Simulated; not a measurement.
## SiC under a change: strain tensor (xx, yy, zz, yz, xz, xy) = (+1.92, −0.79, −0.92, −0.33, −0.34, −0.20) %

Consider SiC (space group P6_3mc, No. 186; a = 3.079 Å, c = 15.107 Å). Axes: x lies along a and z along c of the hexagonal cell.

Modification: the symmetric strain tensor [0.0192 -0.0020 -0.0033; -0.0020 -0.0079 -0.0033; -0.0033 -0.0033 -0.0092], atoms relaxed at fixed cell.

The values are results of PBEsol, without spin-orbit coupling, earlier PAW set, not measurements. Settings: 10×10×2 k-points, 0.05 eV Fermi–Dirac smearing.

| quantity | base | changed | shift |
|---|---|---|---|
| volume per atom | 10.34 Å³ | 10.35 Å³ | +0.019 Å³ |
| space group | P6_3mc (No. 186) | P1 (No. 1) | – |
| energy relative to the base (free energy F) | 0 meV/atom | +7.2 meV/atom | +7.2 meV/atom |
| band gap (an upper bound: an edge found on the path is not a true extremum; both cells) | 1.92 eV | 1.64 eV | -0.28 eV |
| largest internal atomic displacement | – | 0.038 Å | – |
| stress (xx, yy, zz, yz, xz, xy; compression positive) | – | (-7.66, 2.12, 4.30, 1.02, 1.12, 0.77) GPa | – |

Final structure:

```yaml
crystal:
  lattice:
    - [3.13807, -0.00616, -0.01031]
    - [-1.57437, 2.64847, -0.00364]
    - [-0.05061, -0.04985, 14.96812]
  atoms:
    - { symbol: Si, position: [0.00306, 0.00913, 0.00008] }
    - { symbol: Si, position: [0.99574, 0.98998, 0.50004] }
    - { symbol: Si, position: [0.66957, 0.34166, 0.83339] }
    - { symbol: Si, position: [0.32968, 0.65768, 0.33336] }
    - { symbol: Si, position: [0.66647, 0.33342, 0.16688] }
    - { symbol: Si, position: [0.33283, 0.66604, 0.66687] }
    - { symbol: C, position: [0.00589, 0.01433, 0.87421] }
    - { symbol: C, position: [0.99531, 0.98653, 0.37416] }
    - { symbol: C, position: [0.66893, 0.33834, 0.70785] }
    - { symbol: C, position: [0.33211, 0.66249, 0.20784] }
    - { symbol: C, position: [0.66862, 0.33811, 0.04137] }
    - { symbol: C, position: [0.33180, 0.66229, 0.54135] }
```

Cost of the whole job for the changed cell (relaxation, final SCF and bands): around 4 core-minutes (rough).

Semilocal Kohn–Sham gaps tend to fall short of experiment. No phonon test of stability was made.
